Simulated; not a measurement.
Migration barriers: Ge vacancy in beta Ge3N4, charge state -4

Defect: Ge vacancy in beta Ge3N4, charge state -4. The numbers are results of PBE, PAW (plane waves to 420 eV), not measurements.

Cell of 84 host sites held at the relaxed PBE lattice; one k-point at (0.250, 0.250, 0.250); Fermi-Dirac width 0.01 eV, spin-restricted; finite-size errors left in. All Ge sites of the perfect crystal are equivalent, but the cell (2×1×3 conventional cells) breaks this symmetry, so energy differences between start sites reflect the cell's shape or different relaxations, not distinct Ge sites of the crystal. Static, classical nuclei. The charge state is imposed; whether it is stable for some Fermi level was not computed. Forms of the defect that were not tried may lie lower.

Barriers: single points on a 2×2×2 k-point mesh shifted by half a step along c at the bands' geometries.

```tsv
Route	Start site over the lowest site run (eV)	Hop (Å)	Forward barrier (eV)	Backward barrier (eV)	Neighbours at the start	Neighbours at the saddle	Saddle order	Forward, on the band's own sampling (eV)
one Ge atom jumps into the vacancy from a nearby Ge site	0.00	2.94	1.43	1.43	N at 1.78, N at 1.86, N at 1.87, N at 1.91 Å	N at 1.79, 2 N at 1.96, N at 2.29, N at 2.31 Å	not checked, on a symmetry element	1.43
```

Paths come from climbing-image nudged elastic band runs.  A band can be held on a symmetry element, so unchecked saddle points there may be too high. A further band (one Ge atom jumps into the vacancy from a nearby Ge site, 2.94 Å) gave 1.41 eV forward on its own sampling, 1.44 eV above the lowest site run, but a shoulder points to a second hump between its images, so it is not taken as a result. A further band (one Ge atom jumps into the vacancy from a nearby Ge site, 2.95 Å) gave 1.48 eV forward on its own sampling, 1.77 eV above the lowest site run, but a shoulder points to a second hump between its images, so it is not taken as a result.
